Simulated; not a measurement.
Starting geometry of a relaxation of a model of amorphous Hf$_{18}$O$_{39}$Mo, as a machine-learned potential (CHGNet) left it. It is a model cell: composition and starting density were chosen by hand, and all elements were melted together.

```
Hf18MoO39
1.0
    9.10421     0.00000     0.00000
    0.00000     9.10421     0.00000
    0.00000     0.00000     9.10421
Hf O Mo
18 39 1
Cartesian
  5.67994   1.06360   0.50611
  4.03086   3.67840   1.37777
  4.57828   2.35137   5.40704
  0.56847   2.73660   2.48524
  5.80612   4.26001   7.68760
  0.26828   5.02660   0.13698
  4.91847   8.09262   6.31737
  2.37725   0.24306   1.39125
  1.66370   0.72623   4.69335
  5.91166   8.38320   3.16246
  0.71527   3.94364   5.55406
  7.90604   6.59149   6.69917
  1.74574   7.98513   7.37878
  2.18699   2.65265   7.98850
  4.43892   7.07778   0.16505
  0.40596   6.58717   3.72474
  7.92773   1.10583   6.87423
  8.24334   8.21000   1.09801
  0.73973   6.87083   5.81939
  2.00647   3.69595   0.77890
  3.98966   5.61068   2.37248
  0.05011   2.20892   4.39692
  5.79821   3.07096   0.40679
  3.05488   9.02972   5.96266
  4.34461   8.64576   1.83855
  2.46486   7.54825   0.38790
  7.73332   4.92534   8.03317
  7.52722   0.55670   8.72281
  8.53091   3.59684   1.15313
  1.79454   0.69924   8.44866
  3.65795   1.76578   0.69348
  5.02184   6.94020   4.49676
  1.42061   4.58358   7.49555
  0.35868   0.66627   1.64483
  0.21526   2.56455   7.07287
  3.48811   6.96046   7.30044
  8.99796   7.29346   8.33145
  0.17117   6.44134   1.61428
  5.88057   6.36274   7.24151
  1.69749   8.15109   3.43824
  5.20702   0.54646   4.65992
  0.44716   0.13987   6.15886
  2.66980   5.30887   4.97034
  5.24777   4.37850   5.54887
  7.02239   8.38577   6.17530
  4.49947   3.39277   3.45800
  7.83992   7.67574   3.33358
  4.97089   8.84510   8.22093
  6.75027   0.75474   2.14536
  6.38105   2.37735   6.55624
  2.47985   2.51669   5.56716
  4.46347   5.06082   9.04915
  8.20529   5.15576   5.25946
  2.31216   1.69101   2.93741
  0.89302   4.53004   3.46471
  6.36228   7.37512   1.11490
  4.06997   2.94245   7.37526
  4.22450   5.24899   4.19738
```

All values below come from PBE, scalar-relativistic without spin-orbit coupling (plane waves to 420 eV, PAW). Sampling: the zone centre alone; Fermi-Dirac width 0.02 eV; no spin polarisation. The cell may change its volume and shape.

Neighbours within Hf-Hf 3.34 Å, Hf-O 2.68 Å, Hf-Mo 3.19 Å, O-O 1.58 Å, O-Mo 2.42 Å, Mo-Mo 3.04 Å count as bonded. Two cations that share two anions don't count as bonded, nor two that share one unless they lie closer than Hf-Hf 3.25 Å, Hf-Mo 3.10 Å, Mo-Mo 2.95 Å.

Q: What does the relaxation do?

A: The energy falls by 26 meV/atom in 29 steps, and the largest force component goes from 1.06 to 0.017 eV/Å. The calculation finished and met its thresholds. The volume changes by +1.1 %, to 763.0 Å³ (the energy change holds a step of up to some meV/atom where a fresh plane-wave basis is taken at the new cell). Stress components of up to 0.0 GPa stay. Mean coordination at one set of cut-offs (metal atoms count anions alone where O, N, F or Cl are present): Hf 6.39 to 6.33, O 3.08 to 3.05, Mo 5.00 to 5.00.

Q: Which 12 atoms move most, and how (Å, apart from the cell's own change and a common shift)?

A: 
```csv
atom,dx,dy,dz
Hf11,-0.27,0.70,0.27
O53,-0.23,0.70,-0.21
Hf1,0.31,0.36,-0.54
O31,0.58,-0.23,0.36
O20,0.25,-0.58,0.14
O22,-0.13,-0.59,-0.04
Hf17,0.09,0.13,-0.57
O21,-0.37,-0.32,0.29
O43,0.05,-0.43,0.35
O51,0.28,-0.42,0.22
O19,0.22,-0.34,0.37
O27,0.09,-0.04,-0.52
```
